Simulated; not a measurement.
Functionals compared on a slab of composition InSe (4 atoms a cell, 5.5 Å from the lowest to the highest atom), a constructed model, named by its composition alone, at the in-plane lattice given, in the program (plane waves, PAW). The structure was relaxed with PBE; the other rows are single points on it. Cutoff 420 eV (500 eV for r2SCAN). All three functionals used the mesh 6x6x1.

End structure:

```xyz
4
Lattice="4.0000 0.0000 0.0000 -2.0000 3.4641 0.0000 0.0000 0.0000 22.5000" Properties=species:S:1:pos:R:3 pbc="T T T"
Se     0.0000     2.3094     7.9614
In     2.0000     1.1547     9.2800
In     2.0000     1.1547    12.1001
Se     0.0000     2.3094    13.4185
```

Set-up: 4 atoms; mesh 6x6x1; 0.025 eV smearing; dipole correction on; all atoms relaxed; start symmetry kept, larger cells not searched; no spin, no spin-orbit, no U. These notes are the PBE run's.

```csv
functional,gap of the slab on its k-mesh (eV),highest filled level below the top vacuum level (eV),rough cost of the single point
PBE,1.75,6.04,–
r2SCAN,?,?,around 22 core-seconds (rough)
HSE06,2.53,6.60,roughly 5 core-minutes
```

Q: Some entries are withheld; supply them.

A: 
- r2SCAN, gap of the slab on its k-mesh (eV): 2.18
- r2SCAN, highest filled level below the top vacuum level (eV): 6.35

The program is a quantum-chemistry and plane-wave code.
